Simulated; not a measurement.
(Si,Sn): Sn19Si13

A 32-atom cell of (Si,Sn) started in the diamond structure, site fractions Si 0.406, Sn 0.594, short-range order +0.03 in the first shell of the mixed sites (0 is random, a negative value favours unlike neighbours), space group P1 at the end.

The mixing enthalpy is taken against the end members in the diamond type, relaxed in the same cell and mesh.

Calculation: PBE (plane waves to 420 eV, PAW). No spin–orbit coupling. Its k-point mesh 3×3×3, Fermi–Dirac width 0.01 eV.

- volume per atom: 29.19 Å³
- Si–Sn bonds: 2.643 Å on average, from 2.591 to 2.721 (30)
- Sn–Sn bonds: 2.833 Å on average, from 2.769 to 2.885 (23)
- Si–Si bonds: 2.435 Å on average, from 2.398 to 2.473 (11)
- mixing enthalpy per site of the mixed sublattice: 127 meV
- departure of the mean lattice parameter from Vegard's line: -0.2 %
- PBE gap over the mesh and listed points off it: closed or nearly so

```
CELL_PARAMETERS angstrom
     -6.16772     6.19512     6.15013
      6.17156    -6.18479     6.14384
      6.13471     6.15150    -6.13990
ATOMIC_POSITIONS crystal
  Sn 0.00172 0.27678 0.76301
  Sn 0.98919 0.48956 0.47820
  Si 0.00148 0.72298 0.24319
  Sn 0.27649 0.01372 0.77471
  Sn 0.00169 0.00046 0.00833
  Sn 0.22995 0.24881 0.49079
  Si 0.22669 0.50032 0.23070
  Si 0.49581 0.75215 0.74881
  Si 0.27643 0.75842 0.02779
  Sn 0.51421 0.01587 0.50048
  Si 0.51249 0.24365 0.24103
  Sn 0.74838 0.48454 0.73341
  Sn 0.48468 0.48735 0.00933
  Sn 0.74051 0.72021 0.49458
  Sn 0.74523 0.00993 0.25814
  Si 0.75112 0.27041 0.00086
  Si 0.25347 0.52310 0.02299
  Sn 0.25590 0.74157 0.76667
  Sn 0.23819 0.98395 0.48754
  Si 0.52579 0.25916 0.02111
  Sn 0.27089 0.27341 0.24583
  Sn 0.49850 0.50976 0.75480
  Sn 0.47693 0.73517 0.48882
  Sn 0.73688 0.01296 0.98983
  Si 0.49411 0.00720 0.24284
  Si 0.74796 0.25448 0.76631
  Si 0.73509 0.46584 0.47409
  Sn 0.01866 0.74190 0.00888
  Sn 0.76543 0.74646 0.24895
  Sn 0.00233 0.00407 0.74947
  Si 0.99068 0.25608 0.50143
  Si 0.99311 0.48973 0.22710
```
